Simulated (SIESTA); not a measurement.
SIESTA run on a (001) slab of MoSi2 (cut from a parent of space group no. 139; 24 atoms in the cell): self-consistent single point.

Computed with SIESTA 5.4.2 with GGA PBE, numerical atomic orbitals DZP, PseudoDojo PBE standard norm-conserving potentials (rewritten from UPF to PSML).

The change in words: 24 atoms deep slab. Reference geometry:
```xyz
6
Lattice="3.1940 0.0000 0.0000 0.0000 3.1940 0.0000 0.0000 0.0000 20.4829" Properties=species:S:1:pos:R:3 pbc="T T T"
Si     1.5970     1.5970    13.4829
Si     0.0000     0.0000     7.0000
Mo     0.0000     0.0000    12.1941
Si     0.0000     0.0000     9.5775
Si     1.5970     1.5970    10.9053
Mo     1.5970     1.5970     8.2887
```

Reference input (self-consistent single point, DFT, GGA PBE, numerical atomic orbitals DZP, PseudoDojo PBE standard norm-conserving potentials (rewritten from UPF to PSML)): XC.functional = GGA; XC.authors = PBE; potentials = PseudoDojo PBE standard; PAO.BasisSize = DZP; PAO.EnergyShift = 0.01 Ry; MeshCutoff = 300 Ry; kgrid.MonkhorstPack = 5 5 1; OccupationFunction = MP; OccupationMPOrder = 0; ElectronicTemperature = 100 meV; MaxSCFIterations = 150; SCF.Mixer.Method = Broyden; SCF.Mixer.Weight = 0.25; SCF.Mixer.History = 8; SCF.DM.Tolerance = 1.0E-05. This run's input differs from it in these lines:

```diff
@@ -4,3 +4,3 @@
 
-NumberOfAtoms                6
+NumberOfAtoms                24
 NumberOfSpecies              2
@@ -14,3 +14,3 @@
      0.000000000    3.193950000    0.000000000
-     0.000000000    0.000000000   20.482914000
+     0.000000000    0.000000000   43.915090000
 %endblock LatticeVectors
@@ -18,8 +18,26 @@
 %block AtomicCoordinatesAndAtomicSpecies
-     1.596975000    1.596975000   13.482919106  1
-     0.000000000    0.000000000    6.999994894  1
-     0.000000000    0.000000000   12.194093192  2
-     0.000000000    0.000000000    9.577523826  1
-     1.596975000    1.596975000   10.905308243  1
-     1.596975000    1.596975000    8.288697911  2
+     1.596975000    1.596975000   13.482898762  1
+     0.000000000    0.000000000    7.000021431  1
+     0.000000000    0.000000000   12.194122616  2
+     0.000000000    0.000000000    9.577485893  1
+     1.596975000    1.596975000   10.905302554  1
+     1.596975000    1.596975000    8.288709747  2
+     1.596975000    1.596975000   21.293592754  1
+     0.000000000    0.000000000   14.810715423  1
+     0.000000000    0.000000000   20.004904438  2
+     0.000000000    0.000000000   17.388311631  1
+     1.596975000    1.596975000   18.716084377  1
+     1.596975000    1.596975000   16.099491569  2
+     1.596975000    1.596975000   29.104374577  1
+     0.000000000    0.000000000   22.621497246  1
+     0.000000000    0.000000000   27.815598431  2
+     0.000000000    0.000000000   25.199005623  1
+     1.596975000    1.596975000   26.526778369  1
+     1.596975000    1.596975000   23.910185562  2
+     1.596975000    1.596975000   36.915068569  1
+     0.000000000    0.000000000   30.432191238  1
+     0.000000000    0.000000000   35.626380253  2
+     0.000000000    0.000000000   33.009787446  1
+     1.596975000    1.596975000   34.337604107  1
+     1.596975000    1.596975000   31.720967384  2
 %endblock AtomicCoordinatesAndAtomicSpecies
```

The program printed (abridged):

```
        iscf     Eharris(eV)        E_KS(eV)     FreeEng(eV)     dDmax    Ef(eV) dHmax(eV)
   scf:    1   -16756.768786   -17052.878032   -17052.934126  0.894969 -3.069512 54.935747
   scf:    2    78193.097776    14195.618257    14195.581593  2.520746 -7.628623**********
   scf:    3   -16915.951840   -17058.047652   -17058.113135  2.857569 -4.829316 46.023336
   scf:    4   -17114.090314   -17133.446249   -17133.477521  0.352526 -4.262755  9.699671
   scf:    5   -17128.843170   -17137.562601   -17137.597368  0.206594 -4.028815 11.294867
   scf:    6   -17138.733063   -17139.846094   -17139.882803  0.134050 -4.002239  6.217634
   scf:    7   -17139.997069   -17140.729004   -17140.764120  0.045529 -4.033442  3.456816
   [... 139 lines left out ...]
   scf:  147   -17141.028984   -17141.028988   -17141.064783  0.000115 -4.128509  0.015145
   scf:  148   -17141.028991   -17141.028990   -17141.064786  0.000071 -4.128503  0.004395
   scf:  149   -17141.028985   -17141.028989   -17141.064785  0.000106 -4.128508  0.009747
   scf:  150   -17141.028991   -17141.028990   -17141.064786  0.000075 -4.128508  0.003169
SCF_NOT_CONV: SCF did not converge in maximum number of steps (required).
SCF_NOT_CONV: SCF did not converge in maximum number of steps (required).
Geom step, scf iteration, dDmax, dHmax:    0   150      0.000075     0.000233
Geom step, scf iteration, dDmax, dHmax:    0   150      0.000075     0.000233

ABNORMAL_TERMINATION
ABNORMAL_TERMINATION
Stopping Program from Node:    0
Stopping Program from Node:    0
```

The run ended unconverged after 150 iterations: the total energy had settled, but the changes in the density matrix (dDmax) stayed above the tolerance of 1.0E-05.

The starting cell has typed, rounded lattice constants, without a prior relaxation at this level. The slab is cut from that crystal, and its faces are unrelaxed. Its lattice was rescaled by up to half a per cent. Values carry the incompleteness of an atom-centred basis.

Cost on one core of a shared machine: roughly 30 min.
